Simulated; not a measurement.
```yaml
crystal:
  lattice:
    - [4.23909, 0.00000, 0.00000]
    - [-2.11954, 3.67116, 0.00000]
    - [0.00000, 0.00000, 58.17394]
  atoms:
    - { symbol: Mg, position: [0.00000, 0.00000, 0.99927] }
    - { symbol: S, position: [0.00000, 0.00000, 0.04176] }
    - { symbol: Mg, position: [0.33333, 0.66667, 0.05373] }
    - { symbol: S, position: [0.33333, 0.66667, 0.09619] }
    - { symbol: Mg, position: [0.66667, 0.33333, 0.10818] }
    - { symbol: S, position: [0.66667, 0.33333, 0.15064] }
    - { symbol: Mg, position: [0.00000, 0.00000, 0.16262] }
    - { symbol: S, position: [0.00000, 0.00000, 0.20509] }
    - { symbol: Mg, position: [0.33333, 0.66667, 0.21706] }
    - { symbol: S, position: [0.33333, 0.66667, 0.25953] }
    - { symbol: Mg, position: [0.66667, 0.33333, 0.27150] }
    - { symbol: S, position: [0.66667, 0.33333, 0.31397] }
    - { symbol: Mg, position: [0.00000, 0.00000, 0.32595] }
    - { symbol: S, position: [0.00000, 0.00000, 0.36842] }
    - { symbol: Mg, position: [0.33333, 0.66667, 0.38039] }
    - { symbol: S, position: [0.33333, 0.66667, 0.42286] }
    - { symbol: Mg, position: [0.66667, 0.33333, 0.43484] }
    - { symbol: S, position: [0.66667, 0.33333, 0.47731] }
    - { symbol: Mg, position: [0.00000, 0.00000, 0.48928] }
    - { symbol: S, position: [0.00000, 0.00000, 0.53175] }
    - { symbol: Mg, position: [0.33333, 0.66667, 0.54372] }
    - { symbol: S, position: [0.33333, 0.66667, 0.58619] }
    - { symbol: Mg, position: [0.66667, 0.33333, 0.59816] }
    - { symbol: S, position: [0.66667, 0.33333, 0.64063] }
    - { symbol: Mg, position: [0.00000, 0.00000, 0.65259] }
    - { symbol: S, position: [0.00000, 0.00000, 0.69506] }
    - { symbol: Mg, position: [0.33333, 0.66667, 0.70703] }
    - { symbol: S, position: [0.33333, 0.66667, 0.74949] }
    - { symbol: Mg, position: [0.66667, 0.33333, 0.76141] }
    - { symbol: Se, position: [0.66667, 0.33333, 0.80615] }
    - { symbol: Mg, position: [0.00000, 0.00000, 0.82083] }
    - { symbol: Se, position: [0.00000, 0.00000, 0.86560] }
    - { symbol: Mg, position: [0.33333, 0.66667, 0.88030] }
    - { symbol: Se, position: [0.33333, 0.66667, 0.92507] }
    - { symbol: Mg, position: [0.66667, 0.33333, 0.93976] }
    - { symbol: Se, position: [0.66667, 0.33333, 0.98452] }
```

Levels used, each named beside its values: PBE (plane waves to 420 eV, PAW); HSE06 (plane waves to 420 eV, PAW). Geometries and values that name no level are of the first. No spin–orbit coupling; PBE gaps are too small against experiment. Its k-point mesh 9×9×1, Fermi–Dirac width 0.01 eV. HSE06 ran on meshes of its own (6×6×2); its edges and gaps are taken over the mesh and over extra points off it, mostly where PBE has its edges.

Problem. This cell holds two materials in layers. Name them, and give its gap and band alignment.

Solution. A (111) superlattice of 14 double layers of MgS and 4 of MgSe (both in the zinc blende type), in-plane lattice that of MgSe; the cell holds Mg18S14Se4 (MgS and MgSe held in this type, which need not be the stable form). Offsets are the edge of MgSe less that of MgS.
- strain of bulk MgS held on this lattice, in plane and along the normal = +5.21 %, then -3.75 %
- PBE gap of the superlattice over the mesh and listed points off it = 2.44 eV
- slope of the mean potential energy in MgS = +0.7 MV/cm × e
- slope of the mean potential energy in MgSe = -2.2 MV/cm × e
- valence offset, MgSe less MgS (PBE) = +0.28 eV
- valence offset, MgSe less MgS (HSE06 edges on the PBE line-up) = +0.34 eV
